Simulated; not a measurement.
**Effect of non-magnetic on CrAs**

Base system: CrAs (space group Pnma, No. 62; a = 5.6365 Å, b = 3.1764 Å, c = 6.1261 Å; ferromagnetic).

Now apply this change: spin polarisation is switched off and the cell is relaxed again.

Level of theory: DFT with PBEsol, PAW potentials and a 420 eV plane-wave cutoff, no SOC. k-mesh 8×15×8 (Γ-centred); smearing 0.05 eV (Fermi–Dirac).

```tsv
quantity	base	changed	shift
space group (of the atoms, moments ignored)	Pnma (No. 62)	Pnma (No. 62)	–
shortest interatomic distance	2.366 Å	2.370 Å	+0.0033 Å
energy relative to the base (σ→0) (to 0.01 eV only: unlike meshes or grids)	0.00 eV/atom	0.00 eV/atom	0.00 eV/atom
band gap	zero	zero	–
```

Final structure:

```
CELL_PARAMETERS angstrom
      5.61271     0.00000     0.00000
      0.00000     3.19503     0.00000
      0.00000     0.00000     6.05672
ATOMIC_POSITIONS crystal
  Cr 0.50928 0.25000 0.31369
  Cr 0.49072 0.75000 0.68631
  Cr 0.99072 0.75000 0.81369
  Cr 0.00928 0.25000 0.18631
  As 0.69053 0.25000 0.92977
  As 0.30947 0.75000 0.07023
  As 0.80947 0.75000 0.42977
  As 0.19053 0.25000 0.57023
```

The magnetic state is the one reached from the starting moments; the real material's order can differ, and small cells can't hold many antiferromagnetic ones. No phonon test of stability was made. Spin-polarised in the final run: base; the other runs are not.
